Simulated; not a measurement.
Several settings converged on Ru (Fm-3m, 1 atom in the cell)

```xyz
1
Lattice="0.0000 1.9014 1.9014 1.9014 0.0000 1.9014 1.9014 1.9014 0.0000" Properties=species:S:1:pos:R:3 pbc="T T T"
Ru     0.0000     0.0000     0.0000
```

Base method: PBE (plane waves, PAW).

Base settings: basis.ecutwfc = 420 eV; kpoints.mp_grid.grid = 15 15 15; hamiltonian.xc = pbe; hamiltonian.pseudopotentials = {kind: paw} (the program's default PAW files); scf.occupations.method = fermi_dirac; scf.occupations.width = 0.1 eV.

The count of work is k-points × plane waves × bands × iterations; it is no time. 

**The cutoff for other potential files**

Level: DFT, PBE, plane waves, harder PAW files (source: dft).

In this ladder: hamiltonian.pseudopotentials = {kind: paw, source: dft}.

The second cell is the first with its lattice scaled by 0.98.

The mesh stays at the base's, so the ladder's end is converged at best in this setting alone.

The first pressure column holds the program's estimate of the finite-basis (Pulay) stress, which hides part of the cutoff error; the other is without it.

Only quantities that move along the ladder and can be compared are tabulated.

```tsv
basis.ecutwfc	free energy less the last step's (meV/atom)	energy of the compressed cell less the first (meV/atom)	pressure (GPa)	pressure without the Pulay estimate (GPa)	count of work / last
295 eV	12058.92	-138.13	-56.90	-497.65	0.12
365 eV	3458.54	94.12	11.76	-194.05	0.16
460 eV	397.80	51.39	-0.26	-33.36	0.23
560 eV	25.81	62.09	1.97	-1.65	0.28
660 eV	2.10	62.82	2.04	2.00	0.36
790 eV	1.36	62.86	2.05	1.99	0.48
990 eV	0.77	62.88	2.05	2.04	0.64
1320 eV	0.00	62.91	2.05	2.05	1.0
```

Coarsest basis.ecutwfc that holds the pressure without the Pulay estimate within 1 GPa of the last step, with all finer ones: 660 eV, at 0.36 of the last step's count of work; the step before is off by 3.7 GPa.

Coarsest basis.ecutwfc that holds the energy of the compressed cell less the first within 1 meV/atom of the last step, with all finer ones: 560 eV, at 0.28 of the last step's count of work; the step before is off by 12 meV/atom.

Coarsest basis.ecutwfc that holds the pressure within 0.05 GPa of the last step, with all finer ones: 660 eV, at 0.36 of the last step's count of work; the step before is off by 0.08 GPa.

The energy difference between the two cells stays within 1 meV/atom of the last step's from 560 eV on, the total only from 990 eV on: much of the error is common to both cells and cancels.

At the lowest cutoff the pressure without the Pulay estimate lies 500 GPa under the last step's, the usual sign of Pulay stress in an incomplete plane-wave basis.

**The cutoff for other potential files**

Level: DFT, PBE, plane waves, norm-conserving files (source: dft).

In this ladder: hamiltonian.pseudopotentials = {kind: nc, source: dft}.

The second cell is the first with its lattice scaled by 0.98.

The mesh stays at the base's, so the ladder's end is converged at best in this setting alone.

The first pressure column holds the program's estimate of the finite-basis (Pulay) stress, which hides part of the cutoff error; the other is without it.

Only quantities that move along the ladder and can be compared are tabulated.

| basis.ecutwfc | free energy less the last step's (meV/atom) | energy of the compressed cell less the first (meV/atom) | pressure (GPa) | pressure without the Pulay estimate (GPa) | count of work / last |
|---|---|---|---|---|---|
| 515 eV | 5221.58 | 56.48 | 0.50 | -181.98 | 0.084 |
| 630 eV | 1755.89 | 68.84 | 2.00 | -84.09 | 0.13 |
| 800 eV | 256.51 | 63.60 | 2.30 | -18.54 | 0.18 |
| 970 eV | 20.17 | 62.56 | 2.02 | -0.58 | 0.27 |
| 1145 eV | 1.88 | 62.87 | 2.04 | 1.98 | 0.36 |
| 1370 eV | 1.21 | 62.84 | 2.03 | 1.99 | 0.46 |
| 1715 eV | 0.58 | 62.81 | 2.03 | 2.01 | 0.64 |
| 2285 eV | 0.00 | 62.78 | 2.02 | 2.01 | 1.0 |

Coarsest basis.ecutwfc that holds the energy of the compressed cell less the first within 2 meV/atom of the last step, with all finer ones: 800 eV, at 0.18 of the last step's count of work; the step before is off by 6.1 meV/atom.

Coarsest basis.ecutwfc that holds the pressure within 0.05 GPa of the last step, with all finer ones: 970 eV, at 0.27 of the last step's count of work; the step before is off by 0.28 GPa.

Coarsest basis.ecutwfc that holds the pressure without the Pulay estimate within 0.5 GPa of the last step, with all finer ones: 1145 eV, at 0.36 of the last step's count of work; the step before is off by 2.6 GPa.

The energy difference between the two cells stays within 1 meV/atom of the last step's from 800 eV on, the total only from 1715 eV on: much of the error is common to both cells and cancels.

At the lowest cutoff the pressure without the Pulay estimate lies 184 GPa under the last step's, the usual sign of Pulay stress in an incomplete plane-wave basis.

**The relaxed cell against the cutoff**

In this ladder: relax = cell and atoms.

The mesh stays at the base's, so the ladder's end is converged at best in this setting alone.

Only quantities that move along the ladder and can be compared are tabulated.

```csv
basis.ecutwfc,relaxed volume (Å³/atom),relaxation steps
210 eV,16.338,57
250 eV,14.234,19
295 eV,13.796,9
355 eV,13.837,6
420 eV,13.838,4
505 eV,13.840,4
630 eV,13.840,4
840 eV,13.840,4
```

Coarsest basis.ecutwfc that holds the relaxed volume within 0.028 Å³/atom of the last step, with all finer ones: 355 eV; the step before is off by 0.044 Å³/atom.

At the lowest cutoff the cell relaxes to a volume 18 % larger than at the highest. The program relaxes on a stress corrected for the finite basis.

On the base run: the starting cell comes from a database of computed structures (which also holds hypothetical and non-ambient phases and stackings), without a prior relaxation at this level. Its lattice was rescaled by up to half a per cent. Spin polarisation is off.

Keys are those of the program.
